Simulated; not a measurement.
Start from Ti in the hcp (Mg type) structure (space group P6_3/mmc, No. 194; a = 2.936 Å, c = 4.640 Å; relaxed with 0.1 eV smearing). Axes: x lies along a and z along c of the hexagonal cell.

Computed with an electronic-structure code, r2SCAN, PAW, cutoff 500 eV, scalar-relativistic without spin-orbit coupling.

Strains are applied to the cell and any free atomic positions relax.

One change was made to it. Results:

| quantity | base | after |
|---|---|---|
| energy relative to the base (free energy F) | 0 meV/atom | +1.1 meV/atom |
| pressure (mean of the normal stresses, compression positive) | 0.0 GPa | 1.2 GPa |
| shortest interatomic distance | 2.874 Å | 2.855 Å |

Problem. Name the change that was made.
A) uniaxial strain ε_zz = −3.00 %
B) uniaxial strain ε_zz = −1.00 %
C) uniaxial strain ε_zz = −2.00 %
D) uniaxial strain ε_zz = −2.50 %

Solution. B, uniaxial strain ε_zz = −1.00 %. For comparison, the energy relative to the base in the other runs: uniaxial strain ε_zz = −2.50 % gives +6.9 meV/atom; uniaxial strain ε_zz = −3.00 % gives +10 meV/atom; uniaxial strain ε_zz = −2.00 % gives +4.4 meV/atom.

Stability against distortions was not tested. All final runs are without spin polarisation.
